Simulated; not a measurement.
Pressure series in InN

The parent structure is InN in the wurtzite structure (space group P6_3mc, No. 186; a = 3.581 Å, c = 5.788 Å).

Cell and atoms are relaxed at each pressure.

Levels (PAW): PBE (420 eV, no SOC); r2SCAN (500 eV, spin-orbit coupling left out); PBE+SOC (420 eV, noncollinear with spin-orbit coupling).

Band gaps by level, all at the geometries relaxed with PBE:

| case | PBE | r2SCAN | PBE+SOC |
|---|---|---|---|
| base | zero | zero | zero |
| pressure −2 GPa | zero | zero | zero |
| pressure 0.9 GPa | zero | zero | zero |
| pressure 4.5 GPa | zero | – | zero |
| pressure 9 GPa | zero | 0.16 eV | zero |
| pressure 15 GPa | zero | 0.27 eV | zero |
| pressure 22.5 GPa | 0.11 eV | 0.38 eV | 0.10 eV |
| pressure 30 GPa | 0.19 eV | 0.48 eV | 0.19 eV |

Single points use the geometry relaxed with PBE. The mesh was chosen for an insulator and is coarse for the gapless case. Differences between runs with and without spin-orbit coupling are approximate. Load acts through the strain it causes; cell and atoms are relaxed under it. Stability against distortions was not tested. Tetrahedral semiconductors of this kind turn to denser phases somewhere between about 1 and 50 GPa; those were not computed, so compressed cells here can lie past the real transition. The runs without spin-orbit coupling are not spin-polarised. Gaps under 0.05 eV, about the width of the smearing, are given as zero. A zero or small gap of InN can be the functional's error rather than a property of the material.
